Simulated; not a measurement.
**A computed series for Sb2Te3: alloy series**

Consider Sb2Te3 in the Bi2Te3 type structure (space group R-3m, No. 166; a = 4.286 Å, c = 30.930 Å (hexagonal axes)).

The other end (x = 1) is Bi2Te3 (space group R-3m, No. 166): 35.00 Å³/atom, gap 0.68 eV.

Bi replaces a fraction x of Sb; each row is one arrangement (x, atoms in the cell, starting space group or random), fully relaxed.

All numbers come from r2SCAN+rVV10/PAW, spin-orbit coupling left out.

Notes on the quantities. bowing parameter b of this ordering: Eg = [1−x] Eg[0] + x Eg[1] − b x [1−x].

```json
[
 {"variant": "base", "bowing parameter b of this ordering": "–", "volume per atom": "32.80 Å³"},
 {"variant": "x(Bi) = 0.25, 10 atoms, Pm", "bowing parameter b of this ordering": "0.0 eV", "volume per atom": "33.39 Å³"},
 {"variant": "x(Bi) = 0.5, 10 atoms, P2_1/m", "bowing parameter b of this ordering": "0.0 eV", "volume per atom": "33.99 Å³"},
 {"variant": "x(Bi) = 0.75, 10 atoms, Cm", "bowing parameter b of this ordering": "0.1 eV", "volume per atom": "34.48 Å³"}
]
```

These are small ordered cells, not random alloys; other orderings at the same x differ. Spin-orbit coupling, missing from the scalar runs, can matter with Bi, Sb and Te. No phonon test of stability was made.
